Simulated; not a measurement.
The reference is V₃Si in the A15 (Cr3Si type) structure (space group Pm-3n, No. 223; a = 4.701 Å). Axes: x, y, z lie along the cube axes.

The values are results of PBE, no spin-orbit coupling, not measurements.

Before the change:

```
Item                             Value
-----------------------------  -------
Pressure                       0.0 GPa
Shortest interatomic distance  2.351 Å
```

The change: the cell is compressed by 1.10 % along z with no lateral relaxation; the atoms relax in the strained cell.

Task: How does this affect the pressure, energy relative to the base and shortest interatomic distance?

Result: The pressure (mean of the normal stresses, compression positive) goes from zero to 2.2 GPa; the energy rises by 1.2 meV/atom; the shortest interatomic distance drops by 0.027 Å, from 2.351 Å to 2.324 Å.

Without a gap, meshes like the base's 10×10×10 leave anisotropic stresses uncertain by several tenths of a GPa, and small strain energies with them. No phonon test of stability was made. Starting moments died away, wholly or in part, for the base; another magnetic solution may exist. The final runs are not spin-polarised.
